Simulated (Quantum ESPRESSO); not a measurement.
## Input and output of a self-consistent single point for MnO (Fm-3m, 4 atoms in the cell) (Quantum ESPRESSO)

Method of the run: PBE, SSSP 1.1.2 efficiency (PBE) pseudopotentials (plane waves; Quantum ESPRESSO 7.5).

Input as run:

```fortran
&control
 calculation = 'scf'
 prefix = 'scf'
 outdir = './work'
 pseudo_dir = './'
 tprnfor = .true.
 tstress = .true.
/
&system
 ibrav = 0
 nat = 4
 ntyp = 3
 ecutwfc = 55
 ecutrho = 440
 occupations = 'smearing'
 smearing = 'fd'
 degauss = 0.000734986
 nspin = 2
 starting_magnetization(1) = 0.333
 starting_magnetization(2) = -0.333
/
&electrons
 conv_thr = 1.0d-10
 mixing_beta = 0.3
/
ATOMIC_SPECIES
Mn1   54.9380  mn_pbe_v1.5.uspp.F.UPF
Mn2   54.9380  mn_pbe_v1.5.uspp.F.UPF
O     15.9990  O.pbe-n-kjpaw_psl.0.1.UPF
ATOMIC_POSITIONS angstrom
Mn1   0.000000000    0.000000000    0.000000000
Mn2   4.395600000    4.395600000    4.395600000
O     2.197800000    2.197800000    2.197800000
O     6.593400000    6.593400000    6.593400000
K_POINTS automatic
7 7 7  0 0 0
CELL_PARAMETERS angstrom
   4.395600000     2.197800000     2.197800000
   2.197800000     4.395600000     2.197800000
   2.197800000     2.197800000     4.395600000
```

Output, abridged:

```
     file O.pbe-n-kjpaw_psl.0.1.UPF: wavefunction(s)  2P renormalized
     Message from routine setup:
     using ibrav=0 with symmetry is DISCOURAGED, use correct ibrav instead
     G-vector sticks info
     --------------------
     sticks:   dense  smooth     PW     G-vecs:    dense   smooth      PW
     Sum        1987     989    321                44603    15675    2935

     bravais-lattice index     =            0
     lattice parameter (alat)  =      10.1733  a.u.
     unit-cell volume          =     286.5636 (a.u.)^3
     number of atoms/cell      =            4
     number of atomic types    =            3
     number of electrons       =        42.00
     number of Kohn-Sham states=           25
     kinetic-energy cutoff     =      55.0000  Ry
     charge density cutoff     =     440.0000  Ry
     scf convergence threshold =      1.0E-10
     mixing beta               =       0.3000
     number of iterations used =            8  plain     mixing
     Exchange-correlation= SLA  PW   PBX  PBC
                           (   1   4   3   4   0   0   0)

     crystal axes: (cart. coord. in units of alat)
               a(1) = (   0.816497   0.408248   0.408248 )
               a(2) = (   0.408248   0.816497   0.408248 )
               a(3) = (   0.408248   0.408248   0.816497 )

     reciprocal axes: (cart. coord. in units 2 pi/alat)
               b(1) = (  1.837117 -0.612372 -0.612372 )
               b(2) = ( -0.612372  1.837117 -0.612372 )
               b(3) = ( -0.612372 -0.612372  1.837117 )

     ./mn_pbe_v1.5.uspp.F.UPF
     Pseudo is Ultrasoft + core correction, Zval = 15.0
     Using radial grid of  859 points,  6 beta functions with:
     Q(r) pseudized with  8 coefficients,  rinner =    0.950   0.950   0.950
                                                       0.950   0.950

     ./mn_pbe_v1.5.uspp.F.UPF
     Pseudo is Ultrasoft + core correction, Zval = 15.0
   [... lines left out ...]

     Starting magnetic structure
     atomic species   magnetization
     Mn1             0.333
     Mn2            -0.333
     O               0.000

     12 Sym. Ops., with inversion, found

   Cartesian axes

     site n.     atom                  positions (alat units)
         1        Mn1    tau(   1) = (   0.0000000   0.0000000   0.0000000  )
         2        Mn2    tau(   2) = (   0.8164966   0.8164966   0.8164966  )
         3        O      tau(   3) = (   0.4082483   0.4082483   0.4082483  )
         4        O      tau(   4) = (   1.2247449   1.2247449   1.2247449  )

     number of k points=    44  Fermi-Dirac smearing, width (Ry)=  0.0007
                       cart. coord. in units 2pi/alat
        k(    1) = (   0.0000000   0.0000000   0.0000000), wk =   0.0029155
        k(    2) = (  -0.0874818  -0.0874818   0.2624453), wk =   0.0174927
        k(    3) = (  -0.1749636  -0.1749636   0.5248907), wk =   0.0174927
   [... 41 lines left out ...]

     Dense  grid:    44603 G-vectors     FFT dimensions: (  72,  72,  72)

     Smooth grid:    15675 G-vectors     FFT dimensions: (  50,  50,  50)

     Initial potential from superposition of free atoms

     starting charge      40.9998, renormalised to      42.0000
     Self-consistent Calculation

     iteration #  1     ecut=    55.00 Ry     beta= 0.30
     Davidson diagonalization with overlap
     ethr =  1.00E-02,  avg # of iterations =  2.1

     total energy              =    -505.53384560 Ry
     estimated scf accuracy    <       1.29122579 Ry

     total magnetization       =    -0.00 Bohr mag/cell
     absolute magnetization    =     8.96 Bohr mag/cell

     iteration #  2     ecut=    55.00 Ry     beta= 0.30
     Davidson diagonalization with overlap
     ethr =  3.07E-03,  avg # of iterations =  2.2

     total energy              =    -505.81667287 Ry
     estimated scf accuracy    <       0.05528257 Ry

     total magnetization       =    -0.00 Bohr mag/cell
     absolute magnetization    =     9.10 Bohr mag/cell

     iteration #  3     ecut=    55.00 Ry     beta= 0.30
     Davidson diagonalization with overlap
     ethr =  1.32E-04,  avg # of iterations =  6.4

     negative rho (up, down):  2.396E-05 2.401E-05

     total energy              =    -505.82795114 Ry
   [... lines left out ...]
     absolute magnetization    =     8.98 Bohr mag/cell

   [... 14 blocks of this kind left out ...]

     iteration # 18     ecut=    55.00 Ry     beta= 0.30
     Davidson diagonalization with overlap
     ethr =  3.29E-12,  avg # of iterations =  1.0

     negative rho (up, down):  2.436E-04 2.436E-04

     total energy              =    -505.84219319 Ry
     estimated scf accuracy    <          5.4E-10 Ry

     total magnetization       =    -0.00 Bohr mag/cell
     absolute magnetization    =     9.01 Bohr mag/cell

     iteration # 19     ecut=    55.00 Ry     beta= 0.30
     Davidson diagonalization with overlap
     ethr =  1.29E-12,  avg # of iterations =  2.5

     negative rho (up, down):  2.436E-04 2.436E-04

     Magnetic moment per site  (integrated on atomic sphere of radius R)
     atom   1 (R=0.168)  charge= 12.5708  magn=  4.0288
     atom   2 (R=0.168)  charge= 12.5708  magn= -4.0288
     atom   3 (R=0.168)  charge=  5.9188  magn= -0.0000
     atom   4 (R=0.168)  charge=  5.9188  magn= -0.0000
     End of self-consistent calculation

 ------ SPIN UP ------------

          k = 0.0000 0.0000 0.0000 (  1943 PWs)   bands (ev):

   -67.6877 -62.7365 -36.4607 -36.4198 -36.4198 -31.6056 -31.5884 -31.5884
    -6.3513  -5.3012   5.8381   8.1680   8.1680  10.2797  10.2797  10.2817
    11.1493  11.1493  11.3543  12.5503  12.5503  14.2105  15.4533  15.4533
    15.4589

          k =-0.0875-0.0875 0.2624 (  1963 PWs)   bands (ev):

   -67.6867 -62.7353 -36.4591 -36.4302 -36.4224 -31.6034 -31.6019 -31.5916
    -6.1885  -5.2948   6.1537   8.0299   8.2285   8.9806   9.8198   9.8243
    11.1660  11.4700  11.5753  12.6672  12.8454  15.1381  15.3050  15.5879
    15.6196

   [... 42 blocks of this kind left out ...]

 ------ SPIN DOWN ----------

          k = 0.0000 0.0000 0.0000 (  1943 PWs)   bands (ev):

   -67.6877 -62.7365 -36.4607 -36.4198 -36.4198 -31.6056 -31.5884 -31.5884
    -6.3513  -5.3012   5.8381   8.1680   8.1680  10.2797  10.2797  10.2817
    11.1493  11.1493  11.3543  12.5503  12.5503  14.2105  15.4533  15.4533
    15.4589

          k =-0.0875-0.0875 0.2624 (  1963 PWs)   bands (ev):

   -67.6867 -62.7353 -36.4591 -36.4302 -36.4224 -31.6034 -31.6019 -31.5916
    -6.1885  -5.2948   6.1537   8.0299   8.2285   8.9806   9.8197   9.8243
    11.1660  11.4700  11.5753  12.6672  12.8454  15.1381  15.3050  15.5879
    15.6196

   [... 42 blocks of this kind left out ...]

     the Fermi energy is    13.8308 ev

!    total energy              =    -505.84219319 Ry
     estimated scf accuracy    <          1.3E-11 Ry
     smearing contrib. (-TS)   =       0.00000000 Ry
     internal energy E=F+TS    =    -505.84219319 Ry

     The total energy is F=E-TS. E is the sum of the following terms:
     one-electron contribution =    -212.26571408 Ry
     hartree contribution      =     129.42108376 Ry
     xc contribution           =     -68.60585740 Ry
     ewald contribution        =    -335.35285582 Ry
     one-center paw contrib.   =     -19.03884966 Ry

     total magnetization       =     0.00 Bohr mag/cell
     absolute magnetization    =     9.01 Bohr mag/cell

     convergence has been achieved in  19 iterations

     negative rho (up, down):  2.436E-04 2.436E-04

     Forces acting on atoms (cartesian axes, Ry/au):

     atom    1 type  1   force =     0.00000000    0.00000000    0.00000000
     atom    2 type  2   force =     0.00000000    0.00000000    0.00000000
     atom    3 type  3   force =     0.00000001    0.00000001    0.00000001
     atom    4 type  3   force =    -0.00000001   -0.00000001   -0.00000001

     Total force =     0.000000     Total SCF correction =     0.000001
     SCF correction compared to forces is large: reduce conv_thr to get better values

     negative rho (up, down):  2.436E-04 2.436E-04
          total   stress  (Ry/bohr**3)                   (kbar)     P=       46.30
   0.00031472  -0.00013755  -0.00013755           46.30      -20.23      -20.23
  -0.00013755   0.00031472  -0.00013755          -20.23       46.30      -20.23
  -0.00013755  -0.00013755   0.00031472          -20.23      -20.23       46.30

   JOB DONE.
```

The run converged in 19 iterations.

The starting cell has typed, rounded lattice constants, without a prior relaxation at this level. Its lattice was rescaled by a random factor within 2.5 % of one. The magnetic order is the one reached from the typed start; others were not searched systematically. With a pressure of about 5 GPa the cell is away from its equilibrium volume at this level. The off-diagonal (shear) stresses are not reliable here, owing to a known fault of this code with PAW files such as the one used for O.

Cost on one core of a shared machine: roughly 3 min.
